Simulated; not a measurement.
Here is the system:

```yaml
crystal:
  lattice:
    - [4.52111, 0.00000, 0.00000]
    - [-2.26056, 3.88094, 0.00000]
    - [0.00000, 0.00000, 5.95492]
  atoms:
    - { symbol: Te, position: [0.26865, 0.00000, 0.33333] }
    - { symbol: Te, position: [0.00112, 0.27089, 0.66643] }
    - { symbol: Te, position: [0.73023, 0.72911, 0.00024] }
```

No spin polarisation.

Level of theory: PBE, PAW, 420 eV (scalar-relativistic without spin-orbit coupling), earlier PAW set. k-mesh 9×9×6 (Γ-centred); smearing 0.05 eV (Fermi–Dirac).

**Question.** Predict the pressure and space group.

**Answer.** The pressure (mean of the normal stresses, compression positive) is 0.17 GPa and the space group is C2 (No. 5).

The cells carry an imposed strain or load. Whether these cells are dynamically stable was not tested. The cell was made from Te (space group P3_121, No. 152; made of chains) by this change: uniaxial strain ε_yy = −0.88 %. No dispersion term is included, though the crystal is made of layers, chains or molecules, so its spacings can come out too wide.
